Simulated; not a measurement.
Base system: SiO2 in the rutile structure (space group P4_2/mnm, No. 136).

```
CELL_PARAMETERS angstrom
      4.18520     0.00000     0.00000
      0.00000     4.18520     0.00000
      0.00000     0.00000     2.66883
ATOMIC_POSITIONS crystal
  Si 0.50000 0.50000 0.50000
  Si 0.00000 0.00000 0.00000
  O  0.80610 0.80610 0.50000
  O  0.30610 0.69390 0.00000
  O  0.69390 0.30610 0.00000
  O  0.19390 0.19390 0.50000
```

The other end (x = 1) is SiS2 in the rutile structure (space group P4_2/mnm, No. 136; a hypothetical phase, not in the database extracts checked): 17.76 Å³/atom, gap 0.32 eV; this end may not be an ambient phase.

The values are results of Kohn–Sham DFT with the r2SCAN functional, run with PAW and 500 eV plane waves, no SOC, not measurements.

For the base:

The volume per atom comes out as 7.79 Å³, the band gap is 6.51 eV and the gap character comes out as direct at Γ.

Now apply this change: S replaces 75.0 % of the O, ordered in a cell of 12 atoms (starting symmetry Cc) and fully relaxed.

Starting cell:

```yaml
crystal:
  lattice:
    - [-5.23719, 0.00000, -3.33967]
    - [5.23719, 0.00000, -3.33967]
    - [0.00000, -5.23719, 3.33967]
  atoms:
    - { symbol: Si, position: [0.25000, 0.75000, 0.50000] }
    - { symbol: Si, position: [0.75000, 0.25000, 0.50000] }
    - { symbol: Si, position: [0.00000, 0.00000, 0.00000] }
    - { symbol: Si, position: [0.50000, 0.50000, 0.00000] }
    - { symbol: S, position: [0.94390, 0.75000, 0.19390] }
    - { symbol: S, position: [0.44390, 0.25000, 0.19390] }
    - { symbol: S, position: [0.50000, 0.80610, 0.30610] }
    - { symbol: S, position: [0.00000, 0.30610, 0.30610] }
    - { symbol: S, position: [0.50000, 0.19390, 0.69390] }
    - { symbol: O, position: [0.00000, 0.69390, 0.69390] }
    - { symbol: S, position: [0.55610, 0.75000, 0.80610] }
    - { symbol: O, position: [0.05610, 0.25000, 0.80610] }
```

Predict the new volume per atom, band gap and gap character.

The volume per atom goes up by 11.08 Å³ to 18.87 Å³; the band gap drops by 4.53 eV, from 6.51 eV to 1.98 eV; the gap character (in this cell's own zone, which can be folded) changes from direct at Γ to indirect, Y → k = (0.429, 0.429, -1/2) in the run's primitive reciprocal basis.

These are small ordered cells, not random alloys; other orderings at the same x differ. Whether these cells are dynamically stable was not tested. Under x(S) = 0.75, 12 atoms, Cc the cell changed shape so far that it is another structure. k-point labels follow each cell's own Brillouin zone.
